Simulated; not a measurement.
Take InPd in the CsCl type structure (space group Pm-3m, No. 221; a = 3.306 Å; relaxed with 0.1 eV smearing) as the base. Axes: x, y, z lie along the cube axes.

Level of theory: DFT with PBE, PAW potentials and a 420 eV plane-wave cutoff, no spin-orbit coupling.

Modification: uniaxial strain ε_zz = +1.00 %, all other strain components held at zero, atoms relaxed at fixed cell.

Problem. Predict the stress tensor and what it implies for the stiffness.

Solution. Stress of the strained cell less that of the base (GPa, compression positive):
```
   -1.0     0.0     0.0
    0.0    -1.0     0.0
    0.0     0.0    -1.2
```

Then −Δσ_ii/ε with ε = 0.0100 gives relaxed-ion elastic constants: C33 ≈ 121 GPa, C13 ≈ 99 GPa and C23 ≈ 99 GPa.

Whether these cells are dynamically stable was not tested. The final runs are not spin-polarised.
